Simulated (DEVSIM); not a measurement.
Device: Pt/ZrO2/p-Si capacitor, at 300 K.

```
layer (left to right)  material  thickness (nm)  Na (cm⁻³)
---------------------  --------  --------------  ---------
1                          ZrO2            3.20          -
2                            Si            1100     2.7e17
```

Metal gate on the left, work function 5.6 eV. Fixed charge at the semiconductor interface -1.8e10 cm⁻² (in units of +e); no interface traps.

This is a model device: material constants are rounded textbook-type values typed into the input, and sizes, dopings and lifetimes were drawn at random. Values at 300 K.

| parameter | ZrO2 | Si |
|---|---|---|
| gap (eV) | 5.7 | 1.124 |
| affinity (eV) | 2.6 | 4.05 |
| permittivity | 25 | 11.7 |
| Nc (cm⁻³) | - | 2.86e19 |
| Nv (cm⁻³) | - | 3.1e19 |

Model (solved in DEVSIM): 1D Poisson equation in equilibrium, Boltzmann statistics, complete ionisation; no quantum confinement or tunnelling. Metal contacts follow the ideal Schottky-Mott rule: no Fermi-level pinning, no interface dipoles.

Problem. Give the band bending (positive: bands bend down) and minority sheet density.

Solution. 
| Vg (V) | ψs (V) | minority carriers (cm⁻²) |
|---|---|---|
| 0.4 | -0.101 | < 1e8 |
| 0.7 | 0.136 | < 1e8 |
| 1 | 0.424 | < 1e8 |
| 1.3 | 0.715 | < 1e8 |
| 1.6 | 0.984 | 1.1e12 |
